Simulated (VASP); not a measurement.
## BP: energy against the displacement of an atom

BP (zinc blende, F-43m, 11.312 Å³/atom and stress up to 0.02 GPa in the relaxed cell, cube axes along x, y and z) under a displacement u of the P atom at (1.122, 1.122, 1.122) Å, one of 2 in the cell, and of all its periodic images, along (0, 0, 1). LDA in VASP (plane waves, PAW), 600 eV, 12×12×12 Γ-centred mesh, Gaussian smearing 0.05 eV; the cell and the other atoms are held.

Here q stands for square of the displacement and y for E less E0.

| square of the displacement (Å²) | E less E0 (meV/cell) |
|---|---|
| 0.0000 | 0.0 |
| 0.0004 | 4.0 |
| 0.0016 | 15.8 |
| 0.0049 | 48.4 |
| 0.0324 | ? |

Fit y of the 4 rows that show it with a straight line. Means: q 0.0017250, y 17.05. About the means, the sum of products is 0.14639 and the sum of squares of q is 1.4827e-5; the slope is their ratio. Least squares gives y = 0.02 + 9873·q. Residuals (row less fit): -0.02, 0.03, -0.02, 0.00; standard error 0.03 (degrees of freedom: 2). The runs give the same energy for u and −u. Twice the slope is the force constant of this zone-centre displacement, 19.75 ± 0.01 eV/Å².

Task: What does the fit predict for y at q = 0.0324, and how far is the calculated value from it?

Result: y = 0.02 + 9873 × 0.0324 = 319.91 meV/cell. The calculation gives 313.2 meV/cell, 6.71 meV/cell below the prediction (2.1 % of the range of y in the table). The row lies outside the fitted rows, so this is an extrapolation. The scatter of the fitted rows lies at the last printed digit.

A polynomial of degree 2 through the 6 other runs of the series gives 313.8 there, so most of the miss is curvature that the fit leaves out. This level leaves no gap over 0.05 eV at displacement 0.180 Å. Rows are the converged runs of the series near zero and its far end, less any whose ions stayed unrelaxed beside relaxed ones; series whose fitted rows scatter by over a few per cent of the range, as at a crossing or softening among them, aren't shown in this form. Most that stay on the fit to the last digits aren't either.
